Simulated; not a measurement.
Cell and atoms of amorphous Ge19Se38Ag:

```
AgGe19Se38
1.0
   10.92395     0.00602     0.24619
    0.00602    12.06282    -0.09959
    0.24619    -0.09959    11.97821
Ge Se Ag
19 38 1
Direct
  0.52118   0.25234   0.31264
  0.00357   0.92510   0.10304
  0.85267   0.17022   0.20968
  0.63941   0.73171   0.74857
  0.03654   0.68467   0.28677
  0.53297   0.95487   0.62423
  0.43529   0.80493   0.06070
  0.76256   0.69036   0.49507
  0.20303   0.94687   0.41099
  0.09931   0.97594   0.68653
  0.20739   0.37515   0.70919
  0.83847   0.30521   0.98880
  0.09610   0.64479   0.57803
  0.45103   0.51503   0.44466
  0.45550   0.44172   0.12777
  0.54285   0.87935   0.32597
  0.29006   0.27488   0.96251
  0.80574   0.46148   0.79119
  0.01377   0.18350   0.47327
  0.31800   0.61027   0.11691
  0.20328   0.55328   0.28537
  0.54517   0.09109   0.76630
  0.34081   0.80351   0.35426
  0.49651   0.37330   0.94239
  0.86003   0.26792   0.79280
  0.32136   0.30711   0.20931
  0.14582   0.43079   0.89976
  0.20869   0.99974   0.11312
  0.59662   0.47813   0.72108
  0.59796   0.03056   0.44829
  0.83362   0.26083   0.39119
  0.06201   0.36085   0.56046
  0.66642   0.72138   0.30883
  0.86432   0.97908   0.25301
  0.01041   0.25824   0.09834
  0.93176   0.61529   0.73806
  0.45282   0.77586   0.64167
  0.54292   0.95797   0.14284
  0.30816   0.54580   0.66037
  0.78960   0.49720   0.99173
  0.27268   0.04093   0.57645
  0.54766   0.67573   0.94484
  0.28006   0.88709   0.95616
  0.92040   0.98775   0.93290
  0.66817   0.49272   0.52939
  0.00003   0.72655   0.09698
  0.61036   0.45279   0.25990
  0.15779   0.12013   0.32075
  0.68390   0.20024   0.09100
  0.32215   0.21254   0.75405
  0.09741   0.08294   0.85783
  0.02095   0.83019   0.42989
  0.92402   0.03775   0.58492
  0.40495   0.31747   0.48376
  0.11892   0.78907   0.73630
  0.70773   0.94188   0.75582
  0.90349   0.55798   0.38013
  0.34023   0.57622   0.88166
```

The numbers are results of PBE-D3(BJ), scalar-relativistic without spin-orbit coupling, PAW (unnamed code default set, large-core Se) (plane waves to 420 eV), not measurements. Neutral PBE cell, which gives pressure, energy and levels at the relaxed geometry: sampling: a 2×2×2 Γ-centred mesh; Fermi-Dirac width 0.05 eV; collinear spin, started from a total moment of 1 μB.

A CHGNet melt-quench gave the starting glass, which DFT then relaxed. The hot cell started wider than the set density and was brought back towards it in steps. It is the lowest in DFT energy of 3 quenches. It is a model cell: composition and starting density were chosen by hand, and all elements were melted together. The geometry includes D3(BJ) dispersion. Its density started from a set value of 4.31 and ended at 4.72 g/cm³. Cooling (nominally 60 K/ps over its main leg) ran many orders faster than in experiment, which tends to leave more defects and strain. A cell of this size samples the disorder only roughly. Volume and shape were free in the relaxation.

Task: Give the pressure and the spacing of the highest filled and lowest empty levels.

Result: 
The pressure on a 2×2×2 Γ-centred mesh is 0.1 kbar and the largest force and stress component on that mesh (the relaxation ran on one k-point at (1/4, 1/4, 1/4)) is 0.08 eV/Å and 0.0 GPa. The gap on a 2×2×2 Γ-centred mesh (PBE) comes out as closed (an overlap of 0.24 eV) and the net moment is 0.00 μB.

The cell has an odd number of electrons (513) and lost its starting moment, so a half-filled band without spin polarisation crosses the Fermi energy. A spin-polarised state, which could open a gap, isn't ruled out. A closed spacing in one fast-quenched cell at PBE doesn't show the material to be a metal.

Bonds are counted up to Ge-Ge 2.85 Å, Ge-Se 2.86 Å, Ge-Ag 3.18 Å, Se-Se 2.76 Å, Se-Ag 3.18 Å, Ag-Ag 3.48 Å.
